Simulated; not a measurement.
Take BaTe in the rock salt structure (space group Fm-3m, No. 225) as the base.

```
CELL_PARAMETERS angstrom
      0.00000     3.53221     3.53221
      3.53221     0.00000     3.53221
      3.53221     3.53221     0.00000
ATOMIC_POSITIONS crystal
  Ba 0.00000 0.00000 0.00000
  Te 0.50000 0.50000 0.50000
```

Cartesian axes are those of the cell as printed.

The values are results of an electronic-structure code, PBE, PAW, cutoff 420 eV, without spin-orbit coupling, not measurements.

Before the change:

| Property | Result |
|---|---|
| Electron mass | 1.3 mₑ along k, 0.28 mₑ across (at X) |
| Pressure | 0.00 GPa |
| Volume per atom | 44.07 Å³ |

The change: compressive biaxial strain of 3.00 % in the plane normal to [001], as in epitaxy on a mismatched substrate; the out-of-plane cell vector and the atoms relax.

What does the calculation give for the electron mass, pressure and volume per atom after the change?

The electron mass goes from 1.3 mₑ along k, 0.28 mₑ across (at X) to 1.4 mₑ along k, 0.26 mₑ across (at X); the pressure (mean of the normal stresses, compression positive) goes from zero to 1.82 GPa; the volume per atom falls by 2.24 Å³, from 44.07 Å³ to 41.83 Å³.

With Te present, leaving out spin-orbit coupling can change the band edges. The levels and masses belong to the bands next to the band gap. Masses are band curvatures over ±0.01 Å⁻¹ around the edge. Along k means along the line from Γ to the band edge. Whether these cells are dynamically stable was not tested.
